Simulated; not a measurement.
# MnSi: pressure 4.2 GPa

Consider MnSi (space group P2_13, No. 198; a = 4.5603 Å; ferromagnetic).

Perturbation: a hydrostatic pressure of 4.2 GPa.

The values are results of r2SCAN (plane waves to 500 eV, PAW, scalar-relativistic without spin-orbit coupling), earlier PAW set, not measurements. Settings: 10×10×10 k-points, 0.05 eV Fermi–Dirac smearing.

The density grows by 0.13 g/cm³ to 5.94 g/cm³ and the lattice parameter a drops by 0.0325 Å (4.560 Å → 4.528 Å). The enthalpy H = E + PV relative to the base's energy is +0.31 eV/atom and the band gap stays zero. The magnetic state stays ferromagnetic and the largest site moment stays essentially unchanged (2.19 μB → 2.16 μB).

Cost of the whole job for the changed cell (relaxation, final SCF and bands): roughly 22 core-minutes.

The magnetic state is the one reached from the starting moments; real MnSi is a weak itinerant helimagnet with a much smaller moment, and its long-range magnetic order vanishes well below 4.2 GPa. The large moment that survives here is a result of r2SCAN in a ferromagnetic cell. Load acts through the strain it causes; cell and atoms are relaxed under it. No phonon test of stability was made.

The program is a first-principles code.
